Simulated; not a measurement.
**Short convergence ladders for LiCoO2 (R-3m, 4 atoms in the cell)**

```
LiCoO2
1.0
    1.39860     0.80748     4.61331
   -1.39860     0.80748     4.61331
    0.00000    -1.61497     4.61331
Li Co O
1 1 2
Direct
  0.00000   0.00000   0.00000
  0.50000   0.50000   0.50000
  0.24001   0.24001   0.24001
  0.75999   0.75999   0.75999
```

Base method: LDA (PW92), default PAW files made with PBE (plane waves).

Base settings: basis.ecutwfc = 30.9 Ry; kpoints.mp_grid.grid = 10 10 10; hamiltonian.xc = lda; hamiltonian.pseudopotentials = {kind: paw} (the program's default PAW files); scf.occupations.method = fermi_dirac; scf.occupations.width = 0.0007 Ry.

Core times come from one kind of shared machine, to one figure; runs under 30 s give none.

**Zone-centre phonons against the cutoff**

In this ladder: scf.occupations.method = fixed; scf.occupations.width = default; phonons.method = dfpt; phonons.dielectric = true; phonons.rigid_motions = translations.

The mesh stays at the base's, so the ladder's end is converged at best in this setting alone.

Frequencies are those of the unrelaxed cell, without the LO-TO term of polar crystals.

Only quantities that move along the ladder and can be compared are tabulated.

ε∞ and Born charges come from denser meshes that the program picks itself.

```csv
basis.ecutwfc,highest zone-centre frequency (cm⁻¹),lowest optical frequency (cm⁻¹),largest Born charge (mean of the diagonal) (e),mean ε∞,core time / last (rough)
15.4 Ry,850.6,270.7,2.845,9.496,0.5
21.7 Ry,574.3,219.7,2.161,9.261,1.0
30.9 Ry,578.8,231.3,2.157,9.214,1
37.1 Ry,579.0,231.1,2.159,9.213,1
```

Coarsest basis.ecutwfc that holds the mean ε∞ within 0.1 of the last step, with all finer ones: 21.7 Ry; the step before is off by 0.28.

Coarsest basis.ecutwfc that holds the highest zone-centre frequency within 2 cm⁻¹ of the last step, with all finer ones: 30.9 Ry; the step before is off by 4.7 cm⁻¹.

Coarsest basis.ecutwfc that holds the largest Born charge (mean of the diagonal) within 0.02 e of the last step, with all finer ones: 21.7 Ry; the step before is off by 0.69 e.

**The force threshold of a relaxation**

On LiCoO2 (R3m, 4 atoms in the cell): one atom moved by 0.15 angstrom.

In this ladder: relax = atoms.

The mesh stays at the base's, so the ladder's end is converged at best in this setting alone.

Only quantities that move along the ladder and can be compared are tabulated.

| relax.f_tol | largest force left (eV/Å) | relaxation steps |
|---|---|---|
| 0.2 eV/Å | 0.0093 | 4 |
| 0.05 eV/Å | 0.0084 | 5 |
| 0.02 eV/Å | 0.0080 | 5 |
| 0.005 eV/Å | 0.0006 | 7 |
| 0.001 eV/Å | 0.0001 | 8 |

Coarsest relax.f_tol that holds the largest force left within 0.005 eV/Å of the last step, with all finer ones: 0.005 eV/Å; the step before is off by 0.0079 eV/Å.

On the base run: the starting cell comes from a database of computed structures (which also holds hypothetical and non-ambient phases and stackings), without a prior relaxation at this level. Its lattice was rescaled by up to half a per cent. In the base run, with a pressure of about -7 GPa the cell is away from its equilibrium volume at this level.

Keys are those of the program.
